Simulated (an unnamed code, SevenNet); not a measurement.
# Ni3Ge (Pm-3m, No. 221, 4 atoms in the cell; start mp-21008): formation enthalpy by level of theory

No measured value is used here.

```json
[
 {"level (code)": "SevenNet-0", "value (eV/atom)": "-0.280"},
 {"level (code)": "LDA (unnamed code)", "value (eV/atom)": "?"},
 {"level (code)": "PBE (unnamed code)", "value (eV/atom)": "-0.284"},
 {"level (code)": "PBEsol (unnamed code)", "value (eV/atom)": "-0.343"},
 {"level (code)": "PBE-D3(BJ) (unnamed code)", "value (eV/atom)": "-0.342"},
 {"level (code)": "PBE-D4 (unnamed code)", "value (eV/atom)": "-0.342"},
 {"level (code)": "r²SCAN (unnamed code)", "value (eV/atom)": "?"},
 {"level (code)": "r²SCAN-D4 (unnamed code)", "value (eV/atom)": "-0.264"},
 {"level (code)": "r²SCAN+rVV10 (unnamed code)", "value (eV/atom)": "-0.264"}
]
```

### Question
What belongs in the gaps?

### Answer

- LDA (unnamed code), value (eV/atom): -0.355
- r²SCAN (unnamed code), value (eV/atom): -0.244

SevenNet-0, LDA, PBE, PBEsol, PBE-D3(BJ), PBE-D4, r²SCAN, r²SCAN-D4, r²SCAN+rVV10: the relaxation could not lower the start's symmetry, so the cell can be a saddle point above a distorted one. Each level is taken at its own relaxed cell. The unnamed code's density-functional and Hartree–Fock values are scalar-relativistic unless marked +SOC, with PAW data made under PBE.

Machine-learned potentials (SevenNet-0) are trained on DFT data: a solid inside that data is no test of them.

A start named mp-… is a Materials Project structure, which need not be a measured phase.
